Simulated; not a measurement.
rock salt PbTe, (001) cell, strained to PbTe -1.0% (held in plane at the lattice of PbTe strained by -1 %): strain -1.00 and -1.00 % in plane, +0.11 % along the normal after relaxing.

```
CELL_PARAMETERS angstrom
      4.59884     0.00000     0.00000
      0.00000     4.59884     0.00000
      0.00000     0.00000     6.57627
ATOMIC_POSITIONS crystal
  Pb 0.00000 0.00000 0.00000
  Te 0.50000 0.50000 0.00000
  Pb 0.50000 0.50000 0.50000
  Te 0.00000 0.00000 0.50000
```

Methods: PBE (plane waves to 420 eV, PAW); r2SCAN (plane waves to 500 eV, PAW); PBE with spin-orbit coupling (plane waves to 420 eV, PAW); HSE06 (plane waves to 420 eV, PAW); HSE06 with spin-orbit coupling (plane waves to 420 eV, PAW). Geometries and values that name no level are of the first. Values not marked SOC have no spin–orbit coupling. Its k-point mesh 7×7×5, Fermi–Dirac width 0.01 eV. HSE06 ran on meshes of its own (4×4×3); its edges and gaps are taken over the mesh and over extra points off it, mostly where PBE has its edges.

All levels ran on one geometry.

```tsv
level	mesh	gap (eV)	valence edge over the mean potential (eV)	conduction edge (eV)
PBE	7×7×5	0.79	1.85	2.64
r2SCAN	7×7×5	1.08	1.73	2.81
HSE06	4×4×3	?	?	?
PBE+SOC	7×7×5	under 0.05	–	–
HSE06+SOC	4×4×3	?	?	?
```

Q: Fill in the missing entries.

A: 
- HSE06, gap (eV): 1.18
- HSE06, valence edge over the mean potential (eV): 1.59
- HSE06, conduction edge (eV): 2.77
- HSE06+SOC, gap (eV): 0.23
- HSE06+SOC, valence edge over the mean potential (eV): 1.69
- HSE06+SOC, conduction edge (eV): 1.91
